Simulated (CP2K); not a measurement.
# Several settings converged on Cd (P-3m1, 2 atoms in the cell)

```
CELL_PARAMETERS angstrom
      2.97106     0.00000     0.00000
     -1.48553     2.57301     0.00000
      0.00000     0.00000     5.60314
ATOMIC_POSITIONS crystal
  Cd 0.33333 0.66667 0.25892
  Cd 0.66667 0.33333 0.75000
```

Base method: PBE, GPW, DZVP-MOLOPT-SR-GTH basis, GTH-PBE potentials (GTH_POTENTIALS) in CP2K 2026.2.

Base settings: CUTOFF = 500 Ry; REL_CUTOFF = 50 Ry; SMEAR/METHOD = GAUSSIAN; SIGMA = 0.1 eV; KPOINTS/SCHEME = MONKHORST-PACK 6 6 3; GAMMA_CENTERED = T; XC_FUNCTIONAL = PBE; Cd/BASIS_SET = DZVP-MOLOPT-SR-GTH; Cd/POTENTIAL = GTH-PBE-q12; METHOD = GPW.

**Shifted k-point meshes**

In this ladder: GAMMA_CENTERED = default.

Only quantities that move along the ladder and can be compared are tabulated.

| KPOINTS/SCHEME | free energy less the last step's (meV/atom) | pressure (GPa) | largest difference of a force vector from the last step's (eV/Å) |
|---|---|---|---|
| MACDONALD 2 2 1 0 0 0.5 | -1068.64 | -0.63 | 0.123 |
| MACDONALD 3 3 2 0.1666666667 0.1666666667 0 | 13.24 | 4.17 | 0.058 |
| MACDONALD 5 5 2 0.1 0.1 0 | 11.10 | 4.30 | 0.015 |
| MACDONALD 6 6 3 0 0 0.1666666667 | 3.83 | 4.54 | 0.013 |
| MACDONALD 7 7 4 0.07142857143 0.07142857143 0 | 14.39 | 4.52 | 0.008 |
| MACDONALD 9 9 4 0.05555555556 0.05555555556 0 | -3.49 | 4.41 | 0.010 |
| MACDONALD 11 11 5 0.04545454545 0.04545454545 0.1 | -9.53 | 4.44 | 0.007 |
| MACDONALD 15 15 7 0.03333333333 0.03333333333 0.07142857143 | 0.00 | 4.48 | 0.000 |

Coarsest KPOINTS/SCHEME that holds the pressure within 0.5 GPa of the last step, with all finer ones: MACDONALD 3 3 2 0.1666666667 0.1666666667 0; the step before is off by 5.1 GPa.

Coarsest KPOINTS/SCHEME that holds the free energy within 5 meV/atom: not settled: the last two steps still differ by 9.5 meV/atom, over half the tolerance, so the ladder does not show it.

**The k-point mesh at a smearing width of 0.3 eV**

In this ladder: SIGMA = 0.3 eV. Moved along: GAMMA_CENTERED.

Only quantities that move along the ladder and can be compared are tabulated.

| KPOINTS/SCHEME | free energy less the last step's (meV/atom) | pressure (GPa) | largest difference of a force vector from the last step's (eV/Å) |
|---|---|---|---|
| MONKHORST-PACK 5 5 2 | 85.04 | 5.16 | 0.074 |
| MONKHORST-PACK 5 5 3 | 10.30 | 5.07 | 0.044 |
| MONKHORST-PACK 7 7 3 | -30.68 | 4.42 | 0.016 |
| MONKHORST-PACK 8 8 4 | 9.36 | 4.77 | 0.004 |
| MONKHORST-PACK 11 11 6 | 2.84 | 4.67 | 0.002 |
| MONKHORST-PACK 14 14 7 | 0.00 | 4.64 | 0.000 |

Coarsest KPOINTS/SCHEME that holds the free energy within 5 meV/atom: not settled: the last two steps still differ by 2.8 meV/atom, over half the tolerance, so the ladder does not show it.

Coarsest KPOINTS/SCHEME that holds the forces within 0.02 eV/Å of the last step, with all finer ones: MONKHORST-PACK 7 7 3; the step before is off by 0.044 eV/Å.

Coarsest KPOINTS/SCHEME that holds the pressure within 0.2 GPa of the last step, with all finer ones: MONKHORST-PACK 8 8 4; the step before is off by 0.22 GPa.

**The width of Methfessel-Paxton smearing**

In this ladder: SMEAR/METHOD = METHFESSEL_PAXTON; KPOINTS/SCHEME = MONKHORST-PACK 10 10 5.

Narrow widths need finer meshes than wide ones, so the last steps can hold mesh noise.

Only quantities that move along the ladder and can be compared are tabulated; pressure and forces are left out, as mesh noise rules them at narrow widths.

```tsv
SIGMA	free energy less the last step's (meV/atom)
1 eV	10.97
0.5 eV	3.36
0.3 eV	0.84
0.2 eV	0.27
0.1 eV	0.00
```

Widest SIGMA that holds the free energy within 5 meV/atom of the last step, with all finer ones: 0.5 eV; the step before is off by 11 meV/atom.

On the base run: the starting cell has typed, rounded lattice constants, without a prior relaxation at this level. Its lattice was rescaled by up to half a per cent. One atom was moved a little off its site on purpose. Values carry the incompleteness of an atom-centred basis. In the base run, with a pressure of about 5 GPa the cell is away from its equilibrium volume at this level. Without a gap this mesh is coarse (it stands for a supercell whose shortest vector is 17 Å).

Left out of this page: 2 runs of the series outside the window shown, repeating another row's setting, or not comparable.
